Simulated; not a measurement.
Partial pair distribution functions of a relaxed model of amorphous zirconia (Zr24O48), broadened by 0.06 Å; density 5.57 g/cm³. All values below come from PBE, scalar-relativistic without spin-orbit coupling (plane waves to 420 eV, PAW).

A CHGNet melt-quench gave the starting glass, which DFT then relaxed. O atoms were pushed apart under 1.9 Å during the dynamics, to hinder bonds among them. The hot cell started wider than the set density and was brought back towards it in steps. It is the lowest in DFT energy of 2 quenches. It is a model cell: composition and starting density were chosen by hand, and all elements were melted together. No dispersion term was used. Its density started from a set value of 5.24 and ended at 5.57 g/cm³. Cooling (nominally 73 K/ps over its main leg) ran many orders faster than in experiment, which tends to leave more defects and strain. A cell of this size samples the disorder only roughly. The volume was free in the relaxation, at fixed shape. Stress components on the final sampling reach 0.7 GPa.

```tsv
r (Å)	g Zr-O	g Zr-Zr	g O-O
1.80	0.01	0.00	0.00
1.90	0.40	0.00	0.00
2.00	3.61	0.00	0.00
2.10	7.19	0.00	0.00
2.20	5.06	0.00	0.01
2.30	2.38	0.00	0.09
2.40	1.28	0.00	0.26
2.50	0.41	0.00	1.42
2.60	0.25	0.00	3.00
2.70	0.13	0.00	2.93
2.80	0.16	0.00	2.06
2.90	0.20	0.00	1.62
3.00	0.23	0.02	1.51
3.10	0.35	0.38	1.28
3.20	0.37	1.11	1.50
3.30	0.33	2.60	1.43
3.40	0.45	3.67	0.72
3.50	0.48	3.00	0.51
3.60	0.62	2.32	0.69
3.70	0.76	1.73	0.73
3.80	0.98	2.06	0.70
3.90	1.11	2.17	0.76
4.00	1.19	2.06	1.01
4.10	1.16	1.25	1.28
4.20	1.22	0.89	1.05
4.30	1.23	0.65	0.67
4.40	1.45	0.39	0.64
4.50	1.54	0.24	0.68
4.60	1.41	0.37	0.61
4.70	1.39	0.57	0.74
4.80	1.39	0.62	0.88
```

Within 2.70 Å each Zr has 6.62 O neighbours on average.
